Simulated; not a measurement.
# How the band gap of fluorite ZrO2 (high-temperature phase) moves with the method

No measured value is used here.

```tsv
level (code)	value (eV)	cell (Å³/atom)
LDA+SOC	3.25 (indirect)	10.99
PBEsol+SOC	3.29 (indirect)	10.99
PBE-D3(BJ)	3.36	10.97
PBE-D4	3.36	10.99
r²SCAN+rVV10	?	10.92
r²SCAN0	6.12	10.99
r²SCANh	?	10.91
Hartree–Fock	13.89	10.99
```

Task: Complete the blanks.

Result: 
- r²SCAN+rVV10, value (eV): 3.89
- r²SCANh, value (eV): 4.79

Computed values are for a static lattice. Spin–orbit coupling is included only where a level's name says +SOC; with heavier elements it mostly lowers gaps and can invert bands.  LDA+SOC, PBEsol+SOC, PBE-D3(BJ), PBE-D4, r²SCAN+rVV10, r²SCAN0, r²SCANh, Hartree–Fock: symmetry holds this phase in the static calculation, where it need not be a minimum. Values are at a cell published in a first-principles study, save for these: PBE-D3(BJ) at the level's own relaxed cell; PBE-D4 at the level's own relaxed cell; r²SCAN+rVV10 at the level's own relaxed cell; r²SCANh at the level's own equilibrium cell. Cutoffs and k meshes differ between the levels. The program's density-functional and Hartree–Fock values are scalar-relativistic unless marked +SOC, with PAW data made under PBE.
